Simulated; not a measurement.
Time series of an NVE run of KZnF3 (cubic perovskite), cell K8Zn8F24, started from the crystal [in the run: it stayed crystalline; density 3.65 g/cm³, volume +11 % from the start crystal's]. Computed with PBE (plane waves, PAW). Free energies are counted from the first row's. On the run's last frame a denser k-mesh moved the forces by 0.007 eV/Å rms, the static pressure by 0.02 GPa and the free energy by 0.4 meV/atom; this tests the k-mesh alone, not the plane-wave cutoff (420 eV).

```
t (fs)  F − F0 (eV)  E_kin (eV)  P (GPa)  gap at the supercell's Γ (eV)
------  -----------  ----------  -------  -----------------------------
0.0           0.000       2.613     0.68                           3.47
72.0         -0.434       3.047    -0.28                           3.45
144.0         0.112       2.500    -0.16                           3.43
216.0        -0.254       2.867    -0.31                           3.38
288.0        -0.263       2.876    -0.42                           3.02
360.0        -0.111       2.724     0.31                           3.33
432.0        -0.202       2.816    -0.47                           3.09
504.0        -0.014       2.628     0.06                           3.36
576.0         0.206       2.407     0.18                           3.29
648.0        -0.045       2.657    -0.39                           3.41
720.0        -0.102       2.715     0.61                           3.43
792.0         0.165       2.449     0.01                           3.32
864.0         0.033       2.581    -0.26                           3.34
936.0        -0.201       2.815    -0.40                           3.46
1008.0       -0.008       2.622     0.18                           3.58
1080.0       -0.100       2.713     0.36                           3.50
1152.0       -0.067       2.681    -0.74                           3.18
1224.0       -0.125       2.738    -0.51                           3.45
1296.0       -0.196       2.809     0.26                           3.38
1368.0       -0.407       3.019    -0.78                           3.53
1440.0       -0.480       3.093    -0.40                           3.55
1512.0       -0.215       2.829     0.12                           3.28
1584.0       -0.140       2.754     0.03                           3.40
1656.0       -0.242       2.856     0.01                           3.38
1728.0       -0.526       3.139    -0.45                           3.49
1800.0       -0.497       3.111    -0.56                           3.25
1872.0       -0.392       3.005     0.35                           3.35
1944.0       -0.331       2.944    -0.54                           3.11
2016.0       -0.400       3.014     0.13                           3.46
2088.0       -0.415       3.028     0.05                           3.37
2160.0       -0.142       2.755     0.25                           3.59
2232.0       -0.305       2.918    -0.12                           3.45
2304.0       -0.150       2.764    -0.15                           3.45
2376.0        0.002       2.612    -0.31                           3.14
2448.0       -0.220       2.834    -0.14                           3.51
2520.0       -0.686       3.300    -0.34                           3.46
2592.0       -0.368       2.982    -0.09                           3.34
2664.0       -0.468       3.081     0.34                           3.45
2736.0       -0.136       2.750     0.05                           3.28
2808.0       -0.488       3.102    -0.41                           3.19
2880.0        0.113       2.500     0.29                           3.39
2952.0       -0.254       2.868     0.18                           3.53
3024.0       -0.465       3.079    -0.54                           3.50
3096.0        0.012       2.602    -0.07                           3.38
3168.0       -0.610       3.224    -0.13                           3.11
3240.0        0.193       2.420    -0.38                           3.43
3312.0       -0.954       3.567    -0.49                           3.45
3384.0       -0.202       2.816    -0.84                           3.25
3456.0        0.347       2.267    -0.31                           3.15
3528.0       -0.532       3.145    -0.71                           3.55
3600.0       -0.291       2.905    -0.28                           3.23
3672.0       -0.223       2.837    -0.46                           3.05
3744.0       -0.691       3.305    -0.16                           3.46
3816.0       -0.207       2.821     0.01                           3.20
3888.0       -0.432       3.046    -0.20                           3.37
3960.0       -0.095       2.709    -0.66                           3.34
4032.0       -0.166       2.781    -0.01                           3.42
4104.0       -0.062       2.676    -0.66                           3.16
4176.0        0.043       2.571     0.28                           3.22
4248.0       -0.097       2.711    -0.10                           3.48
4320.0       -0.339       2.953     0.05                           3.50
4392.0       -0.368       2.982     0.12                           3.49
4464.0       -0.112       2.726    -0.51                           3.48
4536.0       -0.282       2.896    -0.04                           3.37
4608.0       -0.501       3.115     0.09                           3.27
4680.0       -0.087       2.701     0.12                           3.21
4752.0       -0.174       2.789    -0.04                           3.37
4824.0       -0.345       2.959    -0.20                           3.35
4896.0       -0.285       2.899     0.10                           3.45
4968.0       -0.152       2.766     0.34                           3.32
```

Question: Estimate the mean temperature and pressure of the run and judge its energy conservation.

Answer: With 3N − 3 = 117 degrees of freedom, T = 2⟨E_kin⟩/((3N − 3)k_B) = 570 ± 1 K over all steps; mean pressure -0.16 ± 0.04 GPa; F + E_kin drifts by 0.01 meV/atom per ps, negligible against the kinetic energy. The gap at the supercell's Γ point averages 3.37 eV.
